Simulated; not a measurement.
# A computed series for KF: response to strain

The reference is KF in the rock salt structure (space group Fm-3m, No. 225).

```
CELL_PARAMETERS angstrom
      0.00000     2.65339     2.65339
      2.65339     0.00000     2.65339
      2.65339     2.65339     0.00000
ATOMIC_POSITIONS crystal
  K  0.00000 0.00000 0.00000
  F  0.50000 0.50000 0.50000
```

Cartesian axes are those of the cell as printed.

Strains are applied to the cell and any free atomic positions relax; under biaxial strain the out-of-plane vector relaxes too.

Level of theory: PBEsol (PAW; 420 eV plane waves; no spin-orbit coupling).

```csv
"biaxial strain, plane normal [001], relaxed out of plane (%)",out-of-plane strain (%)
-3,1.36
-2.5,?
-2,0.89
-1.5,0.66
-1,0.43
-0.5,0.21
0,0.00
```

**Question.** Fit ε⊥ = −νε + γε² (strains in %) to the rows shown and predict the withheld row.

**Answer.** Least squares on the printed values gives ν = 0.42 (the biaxial Poisson response) and γ = 0.010 (largest residual 0.00 %); this predicts 1.12 %, and the run gives 1.13 %, in agreement.

Stability against distortions was not tested.
